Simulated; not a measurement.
For YGa (Cmcm, No. 63), PBEsol (PAW) gives:

| Quantity | Result |
|---|---|
| bulk modulus B0 | 73.2 GPa |
| cohesive energy | 4.54 eV/atom |

**Question.** What does r²SCAN (PAW) give for the same quantities?

**Answer.** 
- bulk modulus: 71.9 GPa (drops by 1.8 %)
- cohesive energy: 4.24 eV/atom (drops by 0.30 eV/atom)

Changes are worked out from the printed values.

Unless a cell is named, each level is at its own relaxed cell (PBEsol 23.16, r²SCAN 23.91 Å³/atom).

The crystal itself was run without spin with r²SCAN; a magnetic state was not tried in these runs. The cohesive energies are taken against free atoms in different states: the Y atom was run with one unpaired electron under PBEsol but with three under r²SCAN (the real atom's ground state has one), so part of their change can come from the atom.

Caveats: the bulk modulus is −V dP/dV from two relaxed cells at ±2 % in volume (PBEsol, r²SCAN). The program's density-functional and Hartree–Fock values are scalar-relativistic unless marked +SOC, with PAW data made under PBE.
